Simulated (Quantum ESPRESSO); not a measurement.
A self-consistent single point of GeS (Pnma, 8 atoms in the cell) with Quantum ESPRESSO.

Level of theory: rVV10, PSlibrary PAW (PBE) pseudopotentials (plane waves; Quantum ESPRESSO).

```yaml
crystal:
  lattice:
    - [10.89395, 0.00000, 0.00000]
    - [0.00000, 3.64097, 0.00000]
    - [0.00000, 0.00000, 4.57062]
  atoms:
    - { symbol: Ge, position: [0.87225, 0.25000, 0.36689] }
    - { symbol: Ge, position: [0.12775, 0.75000, 0.63311] }
    - { symbol: Ge, position: [0.62775, 0.75000, 0.86689] }
    - { symbol: Ge, position: [0.37225, 0.25000, 0.13311] }
    - { symbol: S, position: [0.65483, 0.25000, 0.51479] }
    - { symbol: S, position: [0.34517, 0.75000, 0.48521] }
    - { symbol: S, position: [0.84517, 0.75000, 0.01479] }
    - { symbol: S, position: [0.15483, 0.25000, 0.98521] }
```

Reference input (self-consistent single point, DFT, LDA (PZ), plane waves, PSlibrary PAW (LDA) pseudopotentials): ecutwfc = 45 Ry; ecutrho = 270 Ry; occupations = smearing; smearing = gaussian; degauss = 0.000734986 Ry; potentials = {Ge: Ge.pz-n-kjpaw_psl.1.0.0.UPF, S: S.pz-n-kjpaw_psl.1.0.0.UPF}; K_POINTS = automatic 2 5 3 0 0 0; conv_thr = 1e-10 Ry; mixing_beta = 0.3. This run's input differs from it in these lines:

```diff
@@ -19,2 +19,3 @@
   degauss = 0.000734986,
+  input_dft = 'rvv10',
 /
@@ -25,4 +26,4 @@
 ATOMIC_SPECIES
-Ge    72.6300  Ge.pz-n-kjpaw_psl.1.0.0.UPF
-S     32.0600  S.pz-n-kjpaw_psl.1.0.0.UPF
+Ge    72.6300  Ge.pbe-n-kjpaw_psl.1.0.0.UPF
+S     32.0600  S.pbe-n-kjpaw_psl.1.0.0.UPF
 ATOMIC_POSITIONS {crystal}
```

Output (repeated stretches shortened):

```
     Self-consistent Calculation

     iteration #  1     ecut=    45.00 Ry     beta= 0.30

     Threshold (ethr) on eigenvalues was too large:
     Diagonalizing with lowered threshold

     total energy              =    -935.01193016 Ry
     estimated scf accuracy    <       0.29546870 Ry

     iteration #  2     ecut=    45.00 Ry     beta= 0.30

     total energy              =    -935.04632004 Ry
     estimated scf accuracy    <       0.03464541 Ry

     iteration #  3     ecut=    45.00 Ry     beta= 0.30

     total energy              =    -935.04934952 Ry
     estimated scf accuracy    <       0.01015305 Ry

   [... 10 blocks of this kind left out ...]

     iteration # 14     ecut=    45.00 Ry     beta= 0.30

     total energy              =    -935.05055610 Ry
     estimated scf accuracy    <          2.1E-10 Ry

     iteration # 15     ecut=    45.00 Ry     beta= 0.30
     End of self-consistent calculation

     the Fermi energy is     5.1747 ev

!    total energy              =    -935.05055610 Ry
     estimated scf accuracy    <          5.4E-12 Ry
     smearing contrib. (-TS)   =      -0.00000000 Ry
     internal energy E=F+TS    =    -935.05055610 Ry

     convergence has been achieved in  15 iterations

     Forces acting on atoms (cartesian axes, Ry/au):

     atom    1 type  1   force =     0.01166911    0.00000000    0.00877496
     atom    2 type  1   force =    -0.01166911    0.00000000   -0.00877496
     atom    3 type  1   force =    -0.01166911    0.00000000    0.00877496
     atom    4 type  1   force =     0.01166911    0.00000000   -0.00877496
     atom    5 type  2   force =    -0.00838864    0.00000000   -0.01012904
   [... lines left out ...]

     Total force =     0.039301     Total SCF correction =     0.000001

          total   stress  (Ry/bohr**3)                   (kbar)     P=       15.60
   0.00009008   0.00000000   0.00000000           13.25        0.00        0.00
   0.00000000   0.00015607   0.00000000            0.00       22.96        0.00
   0.00000000   0.00000000   0.00007201            0.00        0.00       10.59

   JOB DONE.
```

The run converged in 15 iterations. Against the reference run the pressure goes from -4.24 to 1.56 GPa, the largest force goes from 0.117 to 0.375 eV/Å and the gap on the mesh goes from 1.039 to 1.134 eV.

The starting cell comes from a database of computed structures (which also holds hypothetical and non-ambient phases and stackings), without a prior relaxation at this level. Its lattice was rescaled by a random factor within 2.5 % of one.

Cost on one core of a shared machine: roughly 90 s.
